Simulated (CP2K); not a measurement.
A self-consistent single point of KTaO₃ (Pm-3m, 5 atoms in the cell) with CP2K.

Method: LDA (Pade form), GPW, DZVP-MOLOPT-SR-GTH basis, GTH-PADE potentials (GTH_POTENTIALS) (CP2K).

```
CELL_PARAMETERS angstrom
      3.99488     0.00000     0.00000
      0.00000     3.99488     0.00000
      0.00000     0.00000     3.99488
ATOMIC_POSITIONS crystal
  K  0.50000 0.50000 0.50000
  Ta 0.00000 0.00000 0.00000
  O  0.00000 0.50000 0.00000
  O  0.50000 0.00000 0.00000
  O  0.00000 0.00000 0.50000
```

Reference input (self-consistent single point, DFT PBEsol, GPW, DZVP-MOLOPT-SR-GTH basis, GTH-PBE potentials (GTH_POTENTIALS)): CUTOFF = 500 Ry; REL_CUTOFF = 40 Ry; KPOINTS/SCHEME = MONKHORST-PACK 6 6 6; GAMMA_CENTERED = T; XC_FUNCTIONAL = PBE:PBESOL; K/BASIS_SET = DZVP-MOLOPT-SR-GTH-q9; K/POTENTIAL = GTH-PBE-q9; Ta/BASIS_SET = DZVP-MOLOPT-SR-GTH-q13; Ta/POTENTIAL = GTH-PBE-q13; O/BASIS_SET = DZVP-MOLOPT-SR-GTH-q6; O/POTENTIAL = GTH-PBE-q6; METHOD = GPW. This run's input differs from it in these lines:

```diff
@@ -39,6 +39,3 @@
     &XC
-      &XC_FUNCTIONAL
-        &PBE
-          PARAMETRIZATION PBESOL
-        &END PBE
+      &XC_FUNCTIONAL PADE
       &END XC_FUNCTIONAL
@@ -76,3 +73,3 @@
       BASIS_SET DZVP-MOLOPT-SR-GTH-q9
-      POTENTIAL GTH-PBE-q9
+      POTENTIAL GTH-PADE-q9
     &END KIND
@@ -80,3 +77,3 @@
       BASIS_SET DZVP-MOLOPT-SR-GTH-q13
-      POTENTIAL GTH-PBE-q13
+      POTENTIAL GTH-PADE-q13
     &END KIND
@@ -84,3 +81,3 @@
       BASIS_SET DZVP-MOLOPT-SR-GTH-q6
-      POTENTIAL GTH-PBE-q6
+      POTENTIAL GTH-PADE-q6
     &END KIND
```

Output (repeated stretches shortened):

```
 SCF WAVEFUNCTION OPTIMIZATION

  Step     Update method      Time    Convergence         Total energy    Change
     1 NoMix/Diag. 0.20E+00      -     2.03477470      -135.2753271517 -1.35E+02
     2 Broy./Diag. 0.20E+00      -     0.17614054      -130.7144577966  4.56E+00
     3 Broy./Diag. 0.20E+00      -     0.15316461      -133.7486116149 -3.03E+00
     4 Broy./Diag. 0.20E+00      -     0.04242699      -135.2157302252 -1.47E+00
     5 Broy./Diag. 0.20E+00      -     0.03264524      -134.6855949116  5.30E-01
     6 Broy./Diag. 0.20E+00      -     0.00257118      -134.9914402204 -3.06E-01
   [... 4 lines left out ...]
    11 Broy./Diag. 0.20E+00      -     0.00009970      -134.9898908382  1.41E-04
    12 Broy./Diag. 0.20E+00      -     0.00000320      -134.9897528864  1.38E-04
    13 Broy./Diag. 0.20E+00      -     0.00000567      -134.9897902048 -3.73E-05
    14 Broy./Diag. 0.20E+00      -     0.00000005      -134.9897970493 -6.84E-06
  *** SCF run converged in    14 steps ***

  Overlap energy of the core charge distribution:               0.00000004836530
  Self energy of the core charge distribution:               -266.84005923653012
  Core Hamiltonian energy:                                     67.88951853324065
  Hartree energy:                                              85.47512461208447
  Exchange-correlation energy:                                -21.51438100650892

  Total energy:                                              -134.98979704934865

                     Mulliken Population Analysis

 #  Atom  Element  Kind  Atomic population                           Net charge
       1     K        1          8.185317                              0.814683
       2     Ta       2         11.822345                              1.177655
   [... lines left out ...]

 STRESS| Analytical stress tensor [bar]
 STRESS|                        x                   y                   z
 STRESS|      x       -1.68034472152E+05  -4.54627797977E-04  -4.54628490118E-04
 STRESS|      y       -4.54627797977E-04  -1.68034468305E+05  -4.54625989979E-04
 STRESS|      z       -4.54628490118E-04  -4.54625989979E-04  -1.68034285554E+05
 STRESS| 1/3 Trace                                            -1.68034408671E+05
```

The run converged in 14 iterations. Against the reference run the pressure goes from -3.48 to -16.80 GPa and the gap on the mesh goes from 2.030 to 2.322 eV. The pseudopotentials change along with the functional, while the basis stays the same, so these shifts are not the functional's alone: at a fixed geometry, LDA and PBEsol usually give nearly the same gap.

The starting cell comes from a database of computed structures (which also holds hypothetical and non-ambient phases and stackings), without a prior relaxation at this level. Spin-orbit coupling is off. Values carry the incompleteness of an atom-centred basis. With a pressure of about -17 GPa the cell is away from its equilibrium volume at this level.
